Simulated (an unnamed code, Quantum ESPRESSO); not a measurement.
An unnamed-code input for a self-consistent single point of YCo₄Si (P-6m2, 6 atoms in the cell) (DFT, LDA (PW92), plane waves, PAW files made with PBE):

Unnamed-code input:
```yaml
crystal:
  lattice:
    - [4.974362, 0.000000, 0.000000]
    - [-2.487181, 4.307924, 0.000000]
    - [0.000000, 0.000000, 3.644267]
  atoms:
    - { symbol: Y, position: [0.666667, 0.333333, 0.000000] }
    - { symbol: Co, position: [0.333333, 0.666667, 0.000000], spin: 3.0 }
    - { symbol: Co, position: [0.666677, 0.833338, 0.500000], spin: 3.0 }
    - { symbol: Co, position: [0.166662, 0.333323, 0.500000], spin: 3.0 }
    - { symbol: Co, position: [0.166662, 0.833338, 0.500000], spin: 3.0 }
    - { symbol: Si, position: [0.000000, 0.000000, 0.000000] }
basis:
  ecutwfc: 420.0 eV
kpoints:
  mp_grid:
    grid: [5, 5, 6]
hamiltonian:
  xc: lda
  pseudopotentials:
    paw: { folder: ./paw }
    kind: paw
magnetization:
  spin_polarized: true
scf:
  occupations:
    method: fermi_dirac
    width: 0.1 eV
output:
  forces: true
  eigenvalues: true
  stress: true
```

### Question
Translate this input to Quantum ESPRESSO.

### Answer
One input that does it (others would too):

```fortran
&control
 calculation = 'scf'
 prefix = 'YCo4Si'
 outdir = './work'
 pseudo_dir = './'
 tprnfor = .true.
 tstress = .true.
/
&system
 ibrav = 4
 celldm(1) = 9.4001819779
 celldm(3) = 0.732609918744
 nat = 6
 ntyp = 3
 ecutwfc = 55
 ecutrho = 385
 occupations = 'smearing'
 smearing = 'fd'
 degauss = 0.0073499
 nspin = 2
 starting_magnetization(2) = 0.333
/
&electrons
 conv_thr = 1e-10
 mixing_beta = 0.3
/
ATOMIC_SPECIES
Y     88.9058  Y.pz-spn-kjpaw_psl.1.0.0.UPF
Co    58.9332  Co.pz-n-kjpaw_psl.1.0.0.UPF
Si    28.0850  Si.pz-n-kjpaw_psl.1.0.0.UPF
ATOMIC_POSITIONS bohr
Y     4.7000909890    2.7135987977    0.0000000000
Co    0.0000000000    5.4271975954    0.0000000000
Co    2.3501159958    6.7840376982    3.4433332775
Co    0.0000000000    2.7135173897    3.4433332775
Co   -2.3501159958    6.7840376982    3.4433332775
Si    0.0000000000    0.0000000000    0.0000000000
K_POINTS automatic
5 5 6  0 0 0
```

Basis settings and potentials, where a program has them, do not carry over. This input uses DFT, LDA (PZ), plane waves, PSlibrary PAW (LDA) pseudopotentials. LDA parametrisations can differ slightly between programs.

The starting cell comes from a database of computed structures (which also holds hypothetical and non-ambient phases and stackings), without a prior relaxation at this level. For this run, on top of that: lattice scaled by 0.98.
